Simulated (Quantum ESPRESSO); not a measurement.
Output of a Quantum ESPRESSO run (abridged):

```
     G-vector sticks info
     --------------------
     sticks:   dense  smooth     PW     G-vecs:    dense   smooth      PW
     Sum        1357     673    199                61365    21709    3525

     bravais-lattice index     =            4
     lattice parameter (alat)  =       7.0059  a.u.
     unit-cell volume          =     454.2549 (a.u.)^3
     number of atoms/cell      =            4
     number of atomic types    =            2
     number of electrons       =        40.00
     number of Kohn-Sham states=           24
     kinetic-energy cutoff     =      50.0000  Ry
     charge density cutoff     =     400.0000  Ry
     scf convergence threshold =      1.0E-11
     mixing beta               =       0.3000
     number of iterations used =            8  plain     mixing
     Exchange-correlation= SLA  PW   PBE  PBE
                           (   1   4   3   4   0   0   0)

     crystal axes: (cart. coord. in units of alat)
               a(1) = (   1.000000   0.000000   0.000000 )
               a(2) = (  -0.500000   0.866025   0.000000 )
               a(3) = (   0.000000   0.000000   1.525353 )

     reciprocal axes: (cart. coord. in units 2 pi/alat)
               b(1) = (  1.000000  0.577350 -0.000000 )
               b(2) = (  0.000000  1.154701  0.000000 )
               b(3) = (  0.000000 -0.000000  0.655586 )

     ./mn_pbe_v1.5.uspp.F.UPF
     Pseudo is Ultrasoft + core correction, Zval = 15.0
     Using radial grid of  859 points,  6 beta functions with:
     Q(r) pseudized with  8 coefficients,  rinner =    0.950   0.950   0.950
                                                       0.950   0.950

     ./as_pbe_v1.uspp.F.UPF
     Pseudo is Ultrasoft + core correction, Zval =  5.0
     Using radial grid of  875 points,  6 beta functions with:
     Q(r) pseudized with  8 coefficients,  rinner =    1.300   1.300   1.300
                                                       1.300   1.300

   [... lines left out ...]
         2        Mn     tau(   2) = (   0.0000000   0.0000000   0.7626765  )
         3        As     tau(   3) = (   0.5000000   0.2886751   1.1440147  )
         4        As     tau(   4) = (   0.0000000   0.5773503   0.3813382  )

   Crystallographic axes

     site n.     atom                  positions (cryst. coord.)
         1        Mn     tau(   1) = (  0.0000000  0.0000000  0.0000000  )
         2        Mn     tau(   2) = (  0.0000000  0.0000000  0.5000000  )
         3        As     tau(   3) = (  0.6666667  0.3333333  0.7500000  )
         4        As     tau(   4) = (  0.3333333  0.6666667  0.2500000  )

     number of k points=    24  Fermi-Dirac smearing, width (Ry)=  0.0073
                       cart. coord. in units 2pi/alat
        k(    1) = (   0.0000000   0.0000000   0.0000000), wk =   0.0051020
        k(    2) = (   0.0000000   0.0000000   0.1638965), wk =   0.0102041
        k(    3) = (   0.0000000   0.0000000  -0.3277930), wk =   0.0051020
   [... 21 lines left out ...]

     Dense  grid:    61365 G-vectors     FFT dimensions: (  45,  45,  72)

     Smooth grid:    21709 G-vectors     FFT dimensions: (  32,  32,  50)

     Initial potential from superposition of free atoms

     starting charge      38.9993, renormalised to      40.0000
     Self-consistent Calculation

     iteration #  1     ecut=    50.00 Ry     beta= 0.30
     Davidson diagonalization with overlap

---- Real-time Memory Report at c_bands before calling an iterative solver
           244 MiB given to the printing process from OS
            98 MiB allocation reported by mallinfo(arena+hblkhd)
------------------
     ethr =  1.00E-02,  avg # of iterations =  3.0

     total energy              =    -502.32305203 Ry
     estimated scf accuracy    <       2.46286742 Ry

     total magnetization       =     6.29 Bohr mag/cell
     absolute magnetization    =     6.69 Bohr mag/cell

     iteration #  2     ecut=    50.00 Ry     beta= 0.30
     Davidson diagonalization with overlap

---- Real-time Memory Report at c_bands before calling an iterative solver
           317 MiB given to the printing process from OS
           133 MiB allocation reported by mallinfo(arena+hblkhd)
------------------
     ethr =  6.16E-03,  avg # of iterations =  4.1

     total energy              =    -502.81080632 Ry
   [... lines left out ...]
           328 MiB given to the printing process from OS
           143 MiB allocation reported by mallinfo(arena+hblkhd)
------------------
     ethr =  6.68E-13,  avg # of iterations =  3.4

     total energy              =    -503.03024484 Ry
     estimated scf accuracy    <          7.2E-11 Ry

     total magnetization       =     6.24 Bohr mag/cell
     absolute magnetization    =     7.01 Bohr mag/cell

     iteration # 20     ecut=    50.00 Ry     beta= 0.30
     Davidson diagonalization with overlap

---- Real-time Memory Report at c_bands before calling an iterative solver
           328 MiB given to the printing process from OS
           143 MiB allocation reported by mallinfo(arena+hblkhd)
------------------
     ethr =  1.81E-13,  avg # of iterations =  3.0

     Magnetic moment per site  (integrated on atomic sphere of radius R)
     atom   1 (R=0.285)  charge= 13.3538  magn=  3.1391
     atom   2 (R=0.285)  charge= 13.3538  magn=  3.1391
     atom   3 (R=0.285)  charge=  2.9871  magn= -0.1266
     atom   4 (R=0.285)  charge=  2.9871  magn= -0.1266
     End of self-consistent calculation

 ------ SPIN UP ------------

          k = 0.0000 0.0000 0.0000 (  2683 PWs)   bands (ev):

   -69.7816 -69.7723 -38.6048 -38.6048 -38.5947 -38.5947 -38.4212 -38.3174
    -1.8671   0.7294   4.8624   7.1444   7.1444   7.8920   8.4212   8.4212
     8.6472   8.6472   9.5467   9.5467  10.9323  11.9117  11.9117  12.9178

     occupation numbers
     1.0000   1.0000   1.0000   1.0000   1.0000   1.0000   1.0000   1.0000
     1.0000   1.0000   1.0000   1.0000   1.0000   1.0000   1.0000   1.0000
     1.0000   1.0000   1.0000   1.0000   0.9866   0.0041   0.0041   0.0000

          k = 0.0000 0.0000 0.1639 (  2706 PWs)   bands (ev):

   -69.7803 -69.7736 -38.6033 -38.6033 -38.5962 -38.5962 -38.4061 -38.3327
    -1.6172   0.1009   5.8102   7.3205   7.3205   7.9527   8.3853   8.3853
     8.5302   8.5302   9.2397   9.2397  10.6105  11.6128  12.4729  12.4729

     occupation numbers
     1.0000   1.0000   1.0000   1.0000   1.0000   1.0000   1.0000   1.0000
     1.0000   1.0000   1.0000   1.0000   1.0000   1.0000   1.0000   1.0000
     1.0000   1.0000   1.0000   1.0000   0.9995   0.0757   0.0000   0.0000

   [... 22 blocks of this kind left out ...]

 ------ SPIN DOWN ----------

          k = 0.0000 0.0000 0.0000 (  2683 PWs)   bands (ev):

   -66.2001 -66.1893 -35.0591 -35.0458 -35.0458 -35.0334 -35.0334 -34.9364
    -1.8731   0.5831   5.2863   8.4896   8.4896  10.2151  11.2212  11.2212
    11.4042  11.4042  11.8620  11.8620  12.6912  12.6912  12.7521  13.9357

     occupation numbers
     1.0000   1.0000   1.0000   1.0000   1.0000   1.0000   1.0000   1.0000
     1.0000   1.0000   1.0000   1.0000   1.0000   1.0000   0.8043   0.8043
     0.3973   0.3973   0.0067   0.0067   0.0000   0.0000   0.0000   0.0000

          k = 0.0000 0.0000 0.1639 (  2706 PWs)   bands (ev):

   -66.1986 -66.1909 -35.0440 -35.0440 -35.0413 -35.0353 -35.0353 -34.9545
    -1.6296   0.0127   6.2422   8.7085   8.7085   9.9707  10.3525  10.3525
    11.3755  11.3755  11.9297  12.2201  12.2201  13.1574  13.2952  13.2952

     occupation numbers
     1.0000   1.0000   1.0000   1.0000   1.0000   1.0000   1.0000   1.0000
   [... lines left out ...]
     0.4677   0.4677   0.0034   0.0002   0.0002   0.0000   0.0000   0.0000

   [... 22 blocks of this kind left out ...]

     the Fermi energy is    11.3625 ev

!    total energy              =    -503.03024484 Ry
     estimated scf accuracy    <          5.9E-13 Ry
     smearing contrib. (-TS)   =      -0.00600597 Ry
     internal energy E=F+TS    =    -503.02423887 Ry

     The total energy is F=E-TS. E is the sum of the following terms:
     one-electron contribution =    -272.89182197 Ry
     hartree contribution      =     152.40637714 Ry
     xc contribution           =    -116.49107161 Ry
     ewald contribution        =    -266.04772243 Ry

     total magnetization       =     6.24 Bohr mag/cell
     absolute magnetization    =     7.01 Bohr mag/cell

     convergence has been achieved in  20 iterations

     Forces acting on atoms (cartesian axes, Ry/au):

     atom    1 type  1   force =     0.00000000   -0.00000000   -0.00000000
   [... zero for the other atoms too ...]

     Total force =     0.000000     Total SCF correction =     0.000000

          total   stress  (Ry/bohr**3)                   (kbar)     P=      -25.58
  -0.00013150   0.00000000   0.00000000          -19.35        0.00        0.00
   0.00000000  -0.00013150   0.00000000            0.00      -19.35        0.00
   0.00000000  -0.00000000  -0.00025874            0.00       -0.00      -38.06

   JOB DONE.
```

Problem. What input produced this log?

Solution. Other spellings and defaults could give the same log, and not every line can be read from it. The input that was run (DFT, PBE, plane waves, GBRV 1.5 ultrasoft (PBE) pseudopotentials):

```fortran
&control
  calculation = 'scf'
  prefix = 'pwscf'
  outdir = './tmp'
  pseudo_dir = './'
  verbosity = 'high'
  tprnfor = .true.
  tstress = .true.
/
&system
  ibrav = 4
  A = 3.70738200
  C = 5.65506600
  nat = 4
  ntyp = 2
  ecutwfc = 50
  ecutrho = 400
  occupations = 'smearing'
  smearing = 'fd'
  degauss = 0.0073499
  nspin = 2
  starting_magnetization(1) = 0.267
/
&electrons
  conv_thr = 1.0e-11
  mixing_beta = 0.3
/
ATOMIC_SPECIES
Mn    54.9380  mn_pbe_v1.5.uspp.F.UPF
As    74.9216  as_pbe_v1.uspp.F.UPF
ATOMIC_POSITIONS alat
Mn    0.00000000    0.00000000    0.00000000
Mn    0.00000000    0.00000000    0.76267646
As    0.50000000    0.28867514    1.14401470
As    0.00000000    0.57735027    0.38133823
K_POINTS automatic
7 7 4  0 0 0
```

The starting cell comes from a database of computed structures (which also holds hypothetical and non-ambient phases and stackings), without a prior relaxation at this level. Its lattice was rescaled by a random factor within 2.5 % of one. The magnetic order is the one reached from the typed start; others were not searched systematically.
